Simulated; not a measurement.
The complex S vacancy + S vacancy (second shell) in monolayer 1T SnS2 (the S site; S 3.70 Å away) and its isolated parts, neutral cells.

Method: PBE, PAW (plane waves to 420 eV). Cell and caveats: 48-site cell; 3×3×1 Γ-centred k-points; no spin–orbit coupling; finite-size errors of tenths of an eV.

| defect | charge | E_f, elements as references (eV) |
|---|---|---|
| S vacancy | 0 | 1.50 |
| S vacancy | 0 | 1.50 |
| S vacancy + S vacancy (second shell) | 0 | 2.58 |

Binding energy, the parts less the complex: 1.50 + 1.50 − (2.58) = 0.42 eV, bound.
